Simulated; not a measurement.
Convergence study of the k-point mesh for C (R-3m, 2 atoms in the cell)

```yaml
crystal:
  lattice:
    - [0.00000, 1.79242, 1.79242]
    - [1.79242, 0.00000, 1.79242]
    - [1.79242, 1.79242, 0.00000]
  atoms:
    - { symbol: C, position: [0.00805, 0.00805, 0.00805] }
    - { symbol: C, position: [0.25000, 0.25000, 0.25000] }
```

Method of the run: PBE (plane waves, PAW).

Base settings: basis.ecutwfc = 420 eV; kpoints.mp_grid.grid = 12 12 12; hamiltonian.xc = pbe; hamiltonian.pseudopotentials = {kind: paw} (the program's default PAW files); scf.occupations.method = fermi_dirac; scf.occupations.width = 0.01 eV.

The second cell is the first with its lattice scaled by 0.98.

Only quantities that move along the ladder and can be compared are tabulated.

The count of work is k-points × plane waves × bands × iterations; it is no time. 

The starting cell has typed, rounded lattice constants, without a prior relaxation at this level. Its lattice was rescaled by up to half a per cent. One atom was moved a little off its site on purpose. In the base run, with a pressure of about -4 GPa the cell is away from its equilibrium volume at this level. In the base run, forces exceed 1 eV/Å. The program's pressure includes its estimate of the finite-basis (Pulay) stress.

```tsv
kpoints.mp_grid.grid	free energy less the last step's (meV/atom)	energy of the compressed cell less the first (meV/atom)	pressure (GPa)	largest difference of a force vector from the last step's (eV/Å)	count of work / last
3 3 3	290.77	31.58	1.26	0.266	0.0017
4 4 4	66.87	23.06	-2.65	0.081	0.0036
5 5 5	17.40	20.99	-3.60	0.026	0.0053
6 6 6	4.74	20.66	-3.74	0.008	0.0089
7 7 7	1.38	20.62	-3.76	0.003	0.012
8 8 8	0.35	20.62	-3.78	0.001	0.018
9 9 9	0.18	20.50	-3.82	0.000	0.024
10 10 10	0.02	20.48	-3.81	0.000	0.032
11 11 11	0.01	20.51	-3.80	0.000	0.041
12 12 12	0.02	20.48	-3.80	0.000	0.053
14 14 14	0.00	20.50	-3.81	0.000	0.080
15 15 15	0.03	20.45	-3.81	0.000	0.096
17 17 17	0.02	20.46	-3.80	0.000	0.14
18 18 18	0.00	20.49	-3.80	0.000	0.16
20 20 20	0.01	20.46	-3.81	0.000	0.22
23 23 23	-0.01	20.49	-3.80	0.000	0.32
25 25 25	-0.02	20.50	-3.80	0.000	0.41
28 28 28	0.00	20.48	-3.81	0.000	0.57
31 31 31	-0.01	20.50	-3.80	0.000	0.76
34 34 34	0.00	20.49	-3.80	0.000	1.0
```

Coarsest kpoints.mp_grid.grid that holds the energy of the compressed cell less the first within 0.2 meV/atom of the last step, with all finer ones: 6 6 6, at 0.0089 of the last step's count of work; the step before is off by 0.50 meV/atom.

Coarsest kpoints.mp_grid.grid that holds the pressure within 0.5 GPa of the last step, with all finer ones: 5 5 5, at 0.0053 of the last step's count of work; the step before is off by 1.2 GPa.

Coarsest kpoints.mp_grid.grid that holds the free energy within 1 meV/atom of the last step, with all finer ones: 8 8 8, at 0.018 of the last step's count of work; the step before is off by 1.4 meV/atom.

The energy difference between the two cells stays within 1 meV/atom of the last step's from 5 5 5 on, the total only from 8 8 8 on: much of the error is common to both cells and cancels.

Keys are those of the program.
